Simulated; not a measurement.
Take BaTiO3 in the cubic perovskite structure (space group Pm-3m, No. 221; a = 3.970 Å) as the base.

Modification: cell and atoms relaxed at a pressure of 9 GPa.

Levels (PAW): PBEsol (420 eV, no SOC); r2SCAN (500 eV, no SOC); HSE06 (420 eV, scalar-relativistic without spin-orbit coupling).

One geometry, relaxed with PBEsol, under each level:

| level | band gap | lowest conduction level above the VBM at special points | pressure |
|---|---|---|---|
| PBEsol | 1.91 eV | Γ 1.91 eV; X 2.06 eV; M 3.93 eV; R 4.68 eV | 9.00 GPa |
| r2SCAN | 2.33 eV | Γ 2.33 eV; X 2.47 eV; M 4.27 eV; R 5.03 eV | 13.19 GPa |
| HSE06 | (withheld) | (withheld) | – |

Question: Give the withheld HSE06 results.

Answer: 
- HSE06, band gap: 3.39 eV
- HSE06, lowest conduction level above the VBM at special points: Γ 3.39 eV; X 3.57 eV; M 5.57 eV

Single points use the geometry relaxed with PBEsol. Their cutoffs differ, which shifts pressures a little. HSE06 gaps are upper bounds (no full band path). Load acts through the strain it causes; cell and atoms are relaxed under it. No phonon test of stability was made. Competing high-pressure phases were not computed. All final runs are without spin polarisation. Many cubic perovskites are stable only at high temperature; tilts and polar distortions were not tested. This is not the structure that BaTiO3 has at room temperature and ambient pressure.
